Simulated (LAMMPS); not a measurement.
Consider a twist boundary about [110] in Cu (fcc), boundary plane (110), in-plane axes [1-11] of one grain along [-111] of the other (0 K).

Computed with classical force field (static), pair style eam/alloy, file AlCu.eam.alloy, run in LAMMPS.

The boundary energy (lowest found) is 0.626 J/m². The excess volume is 0.10 Å. The Σ is 3. The rotation about the axis is 109.5 °, the disorientation (full cubic symmetry) is 60.00 ° and the largest excess energy of an atom is 0.12 eV. The lattice constant at 0 K comes out as 3.615 Å and the cost is roughly 40 core-seconds.

Potential: file AlCu.eam.alloy of the LAMMPS distribution; its header cites Cai and Ye, Phys Rev B, 54, 8398-8410 (1996).
